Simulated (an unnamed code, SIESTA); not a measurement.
## Code comparison for ZnSnP2 (I-42d, 8 atoms in the cell)

Relaxation of cell and atoms.

```xyz
8
Lattice="-2.8526 2.8526 5.7199 2.8526 -2.8526 5.7199 2.8526 2.8526 -5.7199" Properties=species:S:1:pos:R:3 pbc="T T T"
Zn     0.0000     2.8526     2.8600
Zn     0.0000     0.0000     0.0000
Sn     2.8526     0.0000     2.8600
Sn     0.0000     0.0000     5.7199
P      1.3043     1.4263     1.4300
P     -1.4263     1.5483     4.2899
P      1.5483     1.4263     7.1499
P      4.2788     1.3043    -1.4300
```

Shared settings, as the unnamed code writes them: kpoints.mp_grid.grid = 4 4 4; scf.occupations.method = fixed. Potentials and cutoffs stand in the table.

```json
[
 {"code": "unnamed code", "model": "PBE, default PAW files", "final volume (Å³/atom)": "23.23", "gap on the mesh (eV)": "0.684", "cutoff": "default"},
 {"code": "SIESTA", "model": "GGA PBE, numerical atomic orbitals DZP, PseudoDojo PBE standard norm-conserving potentials (rewritten from UPF to PSML)", "final volume (Å³/atom)": "23.10", "gap on the mesh (eV)": "0.819", "cutoff": "grid 300 Ry"}
]
```

Gaps are read on the mesh.

The spread over the programs that give each value: final volume within 0.13 Å³/atom; gap on the mesh within 0.135 eV.

SIESTA uses small atom-centred bases, whose incompleteness enters pressures, forces and empty levels differently from a plane-wave cutoff. The programs treat the finite-basis stress differently while the cell relaxes: the unnamed code adds an estimate of it.

The starting cell comes from a database of computed structures (which also holds hypothetical and non-ambient phases and stackings), without a prior relaxation at this level. Its lattice was rescaled by a random factor within 2.5 % of one.

Keys are those of the unnamed code.
